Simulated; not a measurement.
Consider BaTiO3 (space group P4mm, No. 99; a = 3.985 Å, c = 4.201 Å).

Structures relaxed with PBE, no SOC.

Base:

Simulated powder pattern, Cu Kα1, λ = 1.54056 Å (kinematic, ideal powder, no thermal factors, no anomalous dispersion; the 14 strongest lines at most, above 2 %, up to 2θ = 90°):

| 2θ (°) | I/Imax (%) | hkl |
|---|---|---|
| 21.13 | 9.9 | (001) |
| 22.29 | 18 | (100) |
| 30.90 | 100 | (101) |
| 31.72 | 46 | (110) |
| 38.43 | 37 | (111) |
| 43.02 | 18 | (002) |
| 45.48 | 32 | (200) |
| 54.43 | 19 | (112) |
| 56.00 | 36 | (211) |
| 64.39 | 19 | (202) |
| 66.28 | 9.3 | (220) |
| 71.32 | 9.3 | (103) |
| 82.33 | 9.4 | (222) |
| 88.77 | 11 | (213) |

The change: Ca takes the place of Ti on all its sites, then cell and atoms are relaxed.

After the change:

Simulated powder pattern, Cu Kα1, λ = 1.54056 Å (kinematic, ideal powder, no thermal factors, no anomalous dispersion; the 14 strongest lines at most, above 2 %, up to 2θ = 90°):

| 2θ (°) | I/Imax (%) | hkl |
|---|---|---|
| 19.24 | 27 | (001) |
| 19.85 | 23 | (100) |
| 27.78 | 100 | (101) |
| 28.21 | 50 | (110) |
| 34.38 | 38 | (111) |
| 40.33 | 38 | (200) |
| 44.18 | 16 | (102) |
| 45.05 | 12 | (201) |
| 48.87 | 27 | (112) |
| 49.67 | 40 | (211) |
| 57.39 | 13 | (202) |
| 58.35 | 12 | (220) |
| 61.34 | 12 | (212) |
| 79.48 | 12 | (312) |

The indices refer to each structure's own conventional cell; one index is shown for lines that coincide.

The magnetic state is the one reached from the starting moments; the real material's order can differ, and small cells can't hold many antiferromagnetic ones. Stability against distortions was not tested. As relaxed here, BaCaO3 is a hypothetical phase, not in the database extracts checked. Spin-polarised in the final run: BaCaO3; the other runs are not.
